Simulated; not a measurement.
Start from C in the diamond structure (space group Fd-3m, No. 227; a = 3.560 Å). Axes: x, y, z lie along the cube axes.

Calculations: r2SCAN, without spin-orbit coupling.

A first run, uniaxial strain ε_xx = +0.79 %, gives secant values C11 ≈ 1100 GPa and C12 ≈ 110 GPa from its stress. A second run applies uniaxial stress, 3 GPa tension along x.

Problem. What does linear elasticity predict for Young's modulus in the second run, and what does the run give?

Solution. Linear elasticity: (C11 − C12)(C11 + 2 C12)/(C11 + C12) = 1100 GPa. The run gives 1100 GPa; any difference comes from nonlinear terms at these strains and numerical noise.

Stability under load was not tested beyond the relaxation.
